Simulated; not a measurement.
Base system: HgTe in the zinc blende structure (space group F-43m, No. 216; a = 6.5734 Å).

The values are results of plane-wave PAW DFT at the r2SCAN level (unnamed code 500 eV), scalar-relativistic without spin-orbit coupling, earlier PAW set, not measurements.

Base values:

The density is 7.67 g/cm³. The band gap is zero.

One thing is altered: Cd takes the place of Hg on all its sites, then cell and atoms are relaxed.

**Question.** What happens to the density?

**Answer.** The density decreases by 2.02 g/cm³ to 5.65 g/cm³.

**Question.** Estimate the effect on the band gap.

**Answer.** The band gap goes from zero to 1.16 eV.

**Question.** How does this affect the hole mass?

**Answer.** The hole mass (degenerate bands, along [100]) comes out as 0.092, 0.55, 0.55 mₑ (at Γ).

With Hg and Te present, leaving out spin-orbit coupling can change the band edges. Masses are band curvatures over ±0.01 Å⁻¹ around the edge. Whether these cells are dynamically stable was not tested. All final runs are without spin polarisation. The zero gap of HgTe is a property of the material: it is a semimetal with inverted bands, which touch at Γ by symmetry.
